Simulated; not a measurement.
Start of a relaxation of PtS2 on GaS (PtS2 octahedral (1T); with S of the lower layer towards S of the upper; layers strained to one cell):

```xyz
7
Lattice="3.5913 0.0000 0.0000 -1.7957 3.1102 0.0000 0.0000 0.0000 28.2000" Properties=species:S:1:pos:R:3 pbc="T T T"
S      1.7957     1.0367     9.0000
Ga     0.0000     2.0735    10.0900
Ga     0.0000     2.0735    12.5500
S      1.7957     1.0367    13.6400
S      0.0000     0.0000    16.7400
Pt     0.0000     2.0735    17.9700
S      1.7957     1.0367    19.2000
```

These are PBE (plane waves to 420 eV, PAW) values and carry that method's errors. No spin–orbit coupling. Its k-point mesh 9×9×1, Fermi–Dirac width 0.01 eV. A dipole correction is on.

Without a dispersion term the force test is met over a range of spacings. Held fixed: the whole cell; free forces relaxed under 0.012 eV/Å.

Question: What does it relax into, and how much energy is released?

Answer: The energy falls by 0.037 eV, and the end has space group P3m1, which the start had and the run cannot lower; the largest move of an atom within the cell is 0.654 Å (S5).

```xyz
7
Lattice="3.5913 0.0000 0.0000 -1.7957 3.1102 0.0000 0.0000 0.0000 28.2000" Properties=species:S:1:pos:R:3 pbc="T T T"
S      1.7957     1.0367     8.5017
Ga     0.0000     2.0735     9.6026
Ga     0.0000     2.0735    12.0727
S      1.7957     1.0367    13.1736
S      0.0000     0.0000    17.3939
Pt     0.0000     2.0735    18.6130
S      1.7957     1.0367    19.8326
```
